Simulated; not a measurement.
Take GeS in the GeS type structure (space group Pnma, No. 62; a = 10.661 Å, b = 3.681 Å, c = 4.356 Å; layered, stacked along the Cartesian x axis) as the base.

The values are results of plane-wave PAW DFT at the PBE-D3(BJ) level (unnamed code 420 eV), scalar-relativistic without spin-orbit coupling, not measurements.

Before the change:

```
Property              Result
-------------------  -------
Smallest direct gap  1.26 eV
Band gap             1.24 eV
```

Now apply this change: a free-standing slab of 1 layer (4 atoms, 4 a layer) is cut normal to the stacking axis, with 15 Å of vacuum and the in-plane cell relaxed.

Predict the new smallest direct gap, excess energy per area of both faces and band gap.

The smallest direct gap increases by 0.54 eV, from 1.26 eV to 1.80 eV; the excess energy per area of both faces (slab less bulk energy over the cell's area: twice a surface energy) is 0.57 J/m²; the band gap increases by 0.35 eV (1.24 eV → 1.59 eV).

The excess energy carries the mismatch between the slab's and the bulk's meshes. Stability against distortions was not tested. The D3 term's C6 switches between coordination references near this geometry, which can add small steps to energies.
